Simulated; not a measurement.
# GaS: carrier doping

The parent structure is GaS (space group P6_3/mmc, No. 194; a = 3.579 Å, c = 15.565 Å; layered, stacked along the Cartesian z axis).

Carriers are added at fixed cell with a uniform background; the Fermi–Dirac width is that of 300 K.

Calculations: r2SCAN+rVV10, PAW, 500 eV (no spin-orbit coupling).

Candidates:
(a) holes 3.0×10^21 cm⁻³
(b) electrons 1.0×10^22 cm⁻³
(c) electrons 3.0×10^21 cm⁻³

Before the change:

- Gap between the host's bands: 1.86 eV

Problem. Order them by gap between the host's bands, lowest first.

Solution. (b) electrons 1.0×10^22 cm⁻³ (1.72 eV), (c) electrons 3.0×10^21 cm⁻³ (1.87 eV), (a) holes 3.0×10^21 cm⁻³ (1.93 eV)

Carriers are added with a uniform compensating background; total energy and stress of such cells depend on the potential's zero and are not compared; many-body gap narrowing is missing at this level. Semilocal Kohn–Sham gaps tend to fall short of experiment. No phonon test of stability was made.
